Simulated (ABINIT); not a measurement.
# A short convergence ladder for H2 (P6_3/mmc, 4 atoms in the cell)

```xyz
4
Lattice="3.8209 0.0000 0.0000 -1.9105 3.3090 0.0000 0.0000 0.0000 5.0214" Properties=species:S:1:pos:R:3 pbc="T T T"
H      0.0000     2.2060     0.8863
H      1.9105     1.1030     4.1351
H      1.9105     1.1030     3.3970
H      0.0000     2.2060     1.6244
```

Base method: LDA (PW92), norm-conserving pseudopotentials (PseudoDojo nc-sr-04 LDA standard) (plane waves; ABINIT 10.0.3).

Base settings: pseudos = [H.upf]; ecut = 74 Ry; ixc = 7; occopt = 1; ngkpt = 8 8 5; nshiftk = 1; shiftk = 0 0 0; potentials = PseudoDojo nc-sr-04 LDA standard; nband = 4; kptopt = 1.

Core times come from one kind of shared machine, to one figure; runs under 30 s give none.

**Zone-centre phonons against the cutoff**

In this ladder: nband = 2; tolvrs = default; prtwf = default; prtden = default; istwfk = *1; tolvrs1 = 1e-16; ndtset = 3; prtwf1 = 1; getwfk2 = 1.

The mesh stays at the base's, so the ladder's end is converged at best in this setting alone.

Frequencies are those of the unrelaxed cell, without the LO-TO term of polar crystals. Negative values stand for imaginary frequencies. The acoustic sum rule was not imposed, which can shift the softest modes, most of all at low cutoffs.

Only quantities that move along the ladder and can be compared are tabulated.

| ecut | highest zone-centre frequency (cm⁻¹) | lowest optical frequency (cm⁻¹) | core time / last (rough) |
|---|---|---|---|
| 36 Ry | 4549.3 | 31.6 | 0.3 |
| 52 Ry | 4550.4 | -33.3 | 0.4 |
| 74 Ry | 4531.9 | -30.0 | 0.6 |
| 112 Ry | 4531.5 | -29.6 | 1 |

Coarsest ecut that holds the highest zone-centre frequency within 2 cm⁻¹ of the last step, with all finer ones: 74 Ry; the step before is off by 19 cm⁻¹.

Coarsest ecut that holds the lowest optical frequency within 1 cm⁻¹ of the last step, with all finer ones: 74 Ry; the step before is off by 3.7 cm⁻¹.

Two neighbours can agree and both be off: 36 Ry and 52 Ry differ by 1.1 cm⁻¹ in the highest zone-centre frequency, yet both lie far above the last step.

On the base run: the starting cell comes from a database of computed structures (which also holds hypothetical and non-ambient phases and stackings), without a prior relaxation at this level. Its lattice was rescaled by up to half a per cent. In the base run, forces exceed 1 eV/Å.
